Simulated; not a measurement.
```
CELL_PARAMETERS angstrom
     -0.00002     5.62338     5.62340
      5.62344    -0.00004     5.62341
      5.62345     5.62340    -0.00005
ATOMIC_POSITIONS crystal
  B  0.00034 0.00017 0.00011
  Al 0.00035 0.00023 0.50007
  Al 0.00035 0.50013 0.00017
  Al 0.00033 0.50013 0.50007
  Al 0.50033 0.00022 0.00009
  Al 0.50032 0.00020 0.50007
  Al 0.50032 0.50014 0.00021
  Al 0.50022 0.50024 0.50019
  As 0.11450 0.11431 0.11424
  As 0.11450 0.11431 0.65766
  As 0.11450 0.65773 0.11426
  As 0.12536 0.62515 0.62510
  As 0.65792 0.11431 0.11424
  As 0.62527 0.12537 0.62502
  As 0.62527 0.62515 0.12533
  As 0.62525 0.62513 0.62513
```

The mixing enthalpy is taken against the end members in the zinc blende type, relaxed in the same cell and mesh.

Methods: PBE (plane waves to 420 eV, PAW); PBE with spin-orbit coupling (plane waves to 420 eV, PAW). Geometries and values that name no level are of the first. Values not marked SOC have no spin–orbit coupling; PBE gaps are too small against experiment. Its k-point mesh 4×4×4, Fermi–Dirac width 0.01 eV.

Question: Give the composition and order of this alloy cell, and its volume, bond lengths, mixing enthalpy and gap.

Answer: A 16-atom cell of (Al,B)As started in the zinc blende structure, site fractions Al 0.875, B 0.125, short-range order -0.14 among the nearest mixed sites of the first mixed sublattice (0 is random, a negative value favours unlike neighbours), space group F-43m at the end, an ordered arrangement that its symmetry holds.
volume per atom: 22.23 Å³
Al–As bonds (within 1.22 times the sum of covalent radii): 2.469 Å on average, from 2.434 to 2.513 (28)
As–B bonds (within 1.22 times the sum of covalent radii): 2.224 Å on average, from 2.223 to 2.224 (4)
mixing enthalpy per site of the mixed sublattice: 169 meV
departure of the mean lattice parameter from Vegard's line: +0.2 %
PBE gap over the mesh and listed points off it: 0.67 eV
PBE+SOC gap over the mesh and listed points off it: 0.57 eV
